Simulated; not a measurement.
Take ZnGeP2 in the chalcopyrite structure (space group I-42d, No. 122; a = 5.500 Å, c = 10.844 Å) as the base. Axes: x, y, z lie along a, b, c of the conventional cell.

(Cell as relaxed with PBE.)

Levels (PAW): PBE (420 eV, spin-orbit coupling left out); PBEsol (420 eV, no spin-orbit coupling).

Each level relaxes its own structure.

| base | PBE | PBEsol |
|---|---|---|
| volume per atom | 20.50 Å³ | 19.69 Å³ |
| lattice parameter a | 5.500 Å | 5.424 Å |

Now apply this change: compressive biaxial strain of 0.14 % in the plane normal to [001], as in epitaxy on a mismatched substrate; the out-of-plane cell vector and the atoms relax.

```tsv
quantity	PBE	PBEsol
out-of-plane strain	+0.13 %	___
mean in-plane stress (compression positive)	+0.2 GPa	___
shortest interatomic distance	2.359 Å	___
energy relative to the base (free energy F)	0.0 meV/atom	___
```

Problem. Given the PBE results, estimate those of PBEsol.

Solution. 
- out-of-plane strain, PBEsol: +0.13 %
- mean in-plane stress (compression positive), PBEsol: +0.2 GPa
- shortest interatomic distance, PBEsol: 2.333 Å
- energy relative to the base (free energy F), PBEsol: 0.0 meV/atom

PBE's shortest interatomic distance lies 0.026 Å above PBEsol's (1.1 %); the two agree on the out-of-plane strain, in-plane stress and energy relative to the base. Neither level is exact; PBEsol is the comparison here, not a measurement.

Stability against distortions was not tested.
